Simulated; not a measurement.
Start from ZnCu₂SnSe₄ (space group I-4, No. 82; a = 5.7637 Å, c = 11.5262 Å).

All numbers come from PBE (PAW; 420 eV plane waves; no spin-orbit coupling), earlier PAW set.

Base values:

The gap is direct at Γ, though only 0.03 eV wide at this level, and the volume per atom is 23.93 Å³.

One thing is altered: Br takes the place of Se on all its sites, then cell and atoms are relaxed.

**Question.** How does this affect the gap character and volume per atom?

**Answer.** The gap character becomes indirect, M → P (base: direct at Γ); the volume per atom goes up by 8.01 Å³ to 31.94 Å³.

Stability against distortions was not tested. As relaxed here, ZnCu2SnBr4 is a hypothetical phase, not in the database extracts checked. No Hubbard U is applied. All final runs are without spin polarisation. ZnCu2SnBr4 changed shape or symmetry markedly on relaxing and may have left the parent's structure type.
